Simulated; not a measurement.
```xyz
16
Lattice="0.0008 -4.6899 -4.2873 -0.0008 4.6899 -4.2873 5.4123 -0.0009 4.2873" Properties=species:S:1:pos:R:3 pbc="T T T"
Ru     1.3625    -0.7913    -3.1999
Rh     5.4205     1.5771     1.0800
Rh     5.4213    -3.1129     1.0636
Rh     4.0548    -0.7733     1.0771
Ru     2.6954     1.5545    -3.2434
Ru     2.6962    -3.1354    -3.1875
Ru     1.3617     3.8986    -3.2311
Rh     4.0548    -0.7733    -3.2208
Ru     2.7160    -1.5794    -1.0718
Rh     1.3314     0.7595    -1.0718
Rh     1.3627     0.7759    -5.3591
Ru     0.0129     3.1436    -5.3591
Rh     4.0550     0.7792    -1.0718
Ru     4.0589    -3.8873    -1.0718
Rh     2.7087     3.1129    -1.0718
Ru    -0.0140    -1.5559    -5.3591
```

All values below come from r2SCAN (plane waves to 500 eV, PAW). Scalar-relativistic, without spin–orbit coupling; the runs are not spin-polarised. Its k-point mesh 6×6×6, Fermi–Dirac width 0.05 eV.

Q: Give the composition and order of this alloy cell, and its volume and bond lengths.

A: A 16-atom cell of (Ru,Rh) started in the hexagonal close-packed structure, site fractions Ru 0.500, Rh 0.500, short-range order -0.21 among the nearest mixed sites of the first mixed sublattice (0 is random, a negative value favours unlike neighbours), space group Cm at the end.
The volume per atom comes out as 13.60 Å³ and the Rh–Ru bonds (within 1.22 times the sum of covalent radii) comes out as 2.683 Å on average, from 2.619 to 2.735 (58). The Ru–Ru bonds (within 1.22 times the sum of covalent radii) comes out as 2.666 Å on average, from 2.626 to 2.719 (19) and the Rh–Rh bonds (within 1.22 times the sum of covalent radii) is 2.684 Å on average, from 2.642 to 2.727 (19).
